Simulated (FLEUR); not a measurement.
Worked example: self-consistent single point of Zr2Al (I4/mcm, 6 atoms in the cell) in FLEUR.

Method of the run: PBEsol, all-electron FLAPW (FLEUR), scalar-relativistic valence with spin-orbit coupling in second variation in FLEUR.

```
CELL_PARAMETERS angstrom
     -3.40325     3.40325     2.67265
      3.40325    -3.40325     2.67265
      3.40325     3.40325    -2.67265
ATOMIC_POSITIONS crystal
  Zr 0.34860 0.15140 0.50000
  Zr 0.65140 0.84860 0.50000
  Zr 0.15140 0.65140 0.80280
  Zr 0.84860 0.34860 0.19720
  Al 0.25000 0.25000 0.00000
  Al 0.75000 0.75000 0.00000
```

Reference input (self-consistent single point, DFT, PBEsol, all-electron FLAPW (FLEUR), scalar-relativistic valence): Kmax = 4.3 1/bohr; GmaxXC = 12.9 1/bohr; xcFunctional = PBEs; jspins = 1; l_soc = F; mode = gauss; fermiSmearingEnergy = 0.00367493 Htr; mesh (inpgen div1-3) = 5 5 5; inpgen gamma flag = false; Gmax = 12.9 1/bohr; numbands = 0; maxIterBroyd = 99. This run's input differs from it in these lines:

```diff
@@ -20,2 +20,3 @@
 &kpt div1=5 div2=5 div3=5 /
+&soc 0.0 0.0 /
 &end /
@@ -33,5 +34,5 @@
       <magnetism jspins="1"/>
-      <soc l_soc="F" theta="0.0" phi="0.0" spav="F"/>
+      <soc l_soc="T" theta="0.0" phi="0.0" spav="F"/>
       <expertModes spex="0" secvar="F"/>
-      <geometryOptimization l_f="T" forcealpha="1.0" forcemix="BFGS" epsdisp="0.00001" epsforce="0.00001"/>
+      <geometryOptimization l_f="F" forcealpha="1.0" forcemix="BFGS" epsdisp="0.00001" epsforce="0.00001"/>
       <ldaU l_linMix="F" mixParam="0.05" spinf="1.0"/>
```

Output (repeated stretches shortened):

```
 Iteration:     1   Distance:       4.75262999 me/bohr^3
 Iteration:     2   Distance:       4.29767468 me/bohr^3
 Iteration:     3   Distance:       1.97709267 me/bohr^3
 Iteration:     4   Distance:       0.97268884 me/bohr^3
 Iteration:     5   Distance:       0.76997657 me/bohr^3
   [... 7 lines left out ...]
 Iteration:    13   Distance:       0.00013052 me/bohr^3
 Iteration:    14   Distance:       0.00005360 me/bohr^3
 Iteration:    15   Distance:       0.00004255 me/bohr^3
 Iteration:    16   Distance:       0.00000756 me/bohr^3
 Run finished successfully
 Stop message:
   all done

[file out, last iteration]
             iter=     16
[...]
          total density-effective poten   -2.4120341526E+04
          total charge density-energy d   -4.8545894548E+02
 Updated energy parameters for spin:           1
[...]
 fermi energy and band-weighting factors:
   [... 18 lines left out ...]

[...]
FERMIE:
          first approx. to ef    (T=0)  :   0.352898 htr   (energy of the highest occ. eigenvalue)
          number of occ. states  (T=0)  :       1134
          first approx. to seigv (T=0)  : -39.605024 htr
          sum of weights of occ. states :  54.048000
          sum of semicore charge        :   0.000000 e
          fermi energy=   0.35188 har   work function=  -9.57523 ev
          number of valence electrons= 108.00000
   [... lines left out ...]
     k-point=   12
   [... 8 lines left out ...]
     k-point=   13
   [... 8 lines left out ...]
     k-point=   14
   [... 8 lines left out ...]
     k-point=   15
   [... 8 lines left out ...]
     k-point=   16
   [... 8 lines left out ...]
     k-point=   17
   [... 8 lines left out ...]
     k-point=   18
   [... 8 lines left out ...]
     k-point=   19
   [... 8 lines left out ...]
     k-point=   20
   [... 5 lines left out ...]
```

The run converged in 16 iterations. 

The starting cell comes from a database of computed structures (which also holds hypothetical and non-ambient phases and stackings), without a prior relaxation at this level. Its lattice was rescaled by a random factor within 2.5 % of one. Values depend on the basis (sphere radii, cutoffs, local orbitals), which need not be converged.

Cost on one core of a shared machine: roughly 4 min.
